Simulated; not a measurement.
Zinc-blende ZnO (metastable phase) was calculated with revPBE (plane waves, PAW).

Run with plane-wave cutoff 520 eV, 12×12×12 k mesh, Fermi–Dirac smearing 0.01 eV, scalar-relativistic PAW data made under PBE.

Energies at three volumes about the minimum:

```tsv
V (Å³/atom)	E − E_lowest (meV/atom)
12.370	1.96
12.622	0.00
12.875	1.82
```

**Question.** Fit a parabola by hand: where is the minimum, what lattice constant follows, and what is the bulk modulus?

**Answer.** Slopes: (0.00 − 1.96)/(12.622 − 12.370) = -7.778 and (1.82 − 0.00)/(12.875 − 12.622) = 7.194 meV/Å³. Curvature E″ = 2 × (7.194 − (-7.778))/(12.875 − 12.370) = 59.295 meV/Å⁶. From the middle of the first interval, the slope vanishes at V0 = 12.4960 − (-7.778)/59.295 = 12.627 Å³/atom. B = V0 E″ = 12.627 × 59.295 meV/Å³ × 0.1602 GPa per meV/Å³ = 120 GPa. With 8 atoms in the cube, a = (8 × 12.627)^(1/3) = 4.657 Å. The full Birch–Murnaghan fit to all volumes gives V0 = 12.623 Å³/atom and B0 = 120 GPa.

Note: the relaxation could not lower the start's symmetry, so the cell can be a saddle point above a distorted one.

The program is a quantum-chemistry and plane-wave code.
